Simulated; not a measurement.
Functionals compared on the (115) surface of diamond (in the relaxation 2 C–C bonds formed), started unpaired: 0 pairs of surface atoms bonded, no caps (bottom of the slab: built with 2 pairs of surface atoms bonded, H on every dangling bond left, free to relax), in the program (plane waves, PAW). The structure was relaxed with PBE; the other rows are single points on it. Cutoff 420 eV (500 eV for r2SCAN).

Model: 62-atom slab, 10.5 Å thick at the start with caps and adatoms (thin: gaps and levels are the slab's own), 5x4x1 mesh, Fermi-Dirac 0.025 eV, dipole correction, 12 atoms held, the rest relaxed; no symmetry held; no spin, no spin-orbit, no U. In PBE it is, or lies within 0.01 eV a 1x1 cell of, the lowest of the 2 structures of its composition computed so far; subsurface sites and larger cells were not tried. These notes are the PBE run's.

| functional | gap of the slab on its k-mesh (eV) | highest filled level below the top vacuum level (eV) | rough cost of the single point |
|---|---|---|---|
| PBE | 1.75 | 5.87 | – |
| r2SCAN | 1.90 | 6.05 | around 7 core-minutes (rough) |

The program is an electronic-structure code.
